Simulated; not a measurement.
A structure of (KNbO3)4/(NaNbO3)4 cubic perovskite (001) superlattice on SrTiO3 (KNbO3 and NaNbO3 held in this type, which need not be the stable form; untilted and non-polar, as the cell's symmetry holds it, where a distortion can lie lower) off equilibrium:

```yaml
crystal:
  lattice:
    - [3.93647, 0.00000, 0.00000]
    - [0.00000, 3.93647, 0.00000]
    - [0.00000, 0.00000, 32.78264]
  atoms:
    - { symbol: K, position: [0.00000, 0.00000, 0.00000] }
    - { symbol: O, position: [0.50000, 0.50000, 0.00000] }
    - { symbol: Nb, position: [0.50000, 0.50000, 0.06315] }
    - { symbol: O, position: [0.50000, 0.00000, 0.06315] }
    - { symbol: O, position: [0.00000, 0.50000, 0.06315] }
    - { symbol: K, position: [0.00000, 0.00000, 0.12630] }
    - { symbol: O, position: [0.50000, 0.50000, 0.12630] }
    - { symbol: Nb, position: [0.50000, 0.50000, 0.18944] }
    - { symbol: O, position: [0.50000, 0.00000, 0.18944] }
    - { symbol: O, position: [0.00000, 0.50000, 0.18944] }
    - { symbol: K, position: [0.00000, 0.00000, 0.25259] }
    - { symbol: O, position: [0.50000, 0.50000, 0.25259] }
    - { symbol: Nb, position: [0.50000, 0.50000, 0.31574] }
    - { symbol: O, position: [0.50000, 0.00000, 0.31574] }
    - { symbol: O, position: [0.00000, 0.50000, 0.31574] }
    - { symbol: K, position: [0.00000, 0.00000, 0.37889] }
    - { symbol: O, position: [0.50000, 0.50000, 0.37889] }
    - { symbol: Nb, position: [0.50000, 0.50000, 0.44203] }
    - { symbol: O, position: [0.50000, 0.00000, 0.44203] }
    - { symbol: O, position: [0.00000, 0.50000, 0.44203] }
    - { symbol: Na, position: [0.00000, 0.00000, 0.50389] }
    - { symbol: O, position: [0.50000, 0.50000, 0.50389] }
    - { symbol: Nb, position: [0.50000, 0.50000, 0.56574] }
    - { symbol: O, position: [0.50000, 0.00000, 0.56574] }
    - { symbol: O, position: [0.00000, 0.50000, 0.56574] }
    - { symbol: Na, position: [0.00000, 0.00000, 0.62759] }
    - { symbol: O, position: [0.50000, 0.50000, 0.62759] }
    - { symbol: Nb, position: [0.50000, 0.50000, 0.68944] }
    - { symbol: O, position: [0.50000, 0.00000, 0.68944] }
    - { symbol: O, position: [0.00000, 0.50000, 0.68944] }
    - { symbol: Na, position: [0.00000, 0.00000, 0.75130] }
    - { symbol: O, position: [0.50000, 0.50000, 0.75130] }
    - { symbol: Nb, position: [0.50000, 0.50000, 0.81315] }
    - { symbol: O, position: [0.50000, 0.00000, 0.81315] }
    - { symbol: O, position: [0.00000, 0.50000, 0.81315] }
    - { symbol: Na, position: [0.00000, 0.00000, 0.87500] }
    - { symbol: O, position: [0.50000, 0.50000, 0.87500] }
    - { symbol: Nb, position: [0.50000, 0.50000, 0.93685] }
    - { symbol: O, position: [0.50000, 0.00000, 0.93685] }
    - { symbol: O, position: [0.00000, 0.50000, 0.93685] }
```

Method: PBE (plane waves to 420 eV, PAW). No spin–orbit coupling; the runs are not spin-polarised. Its k-point mesh 6×6×1, Fermi–Dirac width 0.01 eV.

Task: What forces act on the atoms (eV/Å, in the order given), and what is the pressure?

Result: 
| atom | Fx | Fy | Fz |
|---|---|---|---|
| K1 | 0.000 | 0.000 | 0.001 |
| O2 | 0.000 | 0.000 | 0.049 |
| Nb3 | 0.000 | 0.000 | -0.001 |
| O4 | 0.000 | 0.000 | -0.002 |
| O5 | 0.000 | 0.000 | -0.002 |
| K6 | 0.000 | 0.000 | 0.001 |
| O7 | 0.000 | 0.000 | 0.003 |
| Nb8 | 0.000 | 0.000 | 0.000 |
| O9 | 0.000 | 0.000 | 0.000 |
| O10 | 0.000 | 0.000 | 0.000 |
| K11 | 0.000 | 0.000 | -0.001 |
| O12 | 0.000 | 0.000 | -0.003 |
| Nb13 | 0.000 | 0.000 | 0.001 |
| O14 | 0.000 | 0.000 | 0.002 |
| O15 | 0.000 | 0.000 | 0.002 |
| K16 | 0.000 | 0.000 | -0.001 |
| O17 | 0.000 | 0.000 | -0.049 |
| Nb18 | 0.000 | 0.000 | -0.228 |
| O19 | 0.000 | 0.000 | 0.149 |
| O20 | 0.000 | 0.000 | 0.149 |
| Na21 | 0.000 | 0.000 | -0.006 |
| O22 | 0.000 | 0.000 | -0.057 |
| Nb23 | 0.000 | 0.000 | -0.001 |
| O24 | 0.000 | 0.000 | 0.002 |
| O25 | 0.000 | 0.000 | 0.002 |
| Na26 | 0.000 | 0.000 | -0.001 |
| O27 | 0.000 | 0.000 | -0.003 |
| Nb28 | 0.000 | 0.000 | 0.000 |
| O29 | 0.000 | 0.000 | 0.000 |
| O30 | 0.000 | 0.000 | 0.000 |
| Na31 | 0.000 | 0.000 | 0.001 |
| O32 | 0.000 | 0.000 | 0.003 |
| Nb33 | 0.000 | 0.000 | 0.001 |
| O34 | 0.000 | 0.000 | -0.002 |
| O35 | 0.000 | 0.000 | -0.002 |
| Na36 | 0.000 | 0.000 | 0.006 |
| O37 | 0.000 | 0.000 | 0.057 |
| Nb38 | 0.000 | 0.000 | 0.228 |
| O39 | 0.000 | 0.000 | -0.149 |
| O40 | 0.000 | 0.000 | -0.149 |

Pressure: 2.20 GPa.
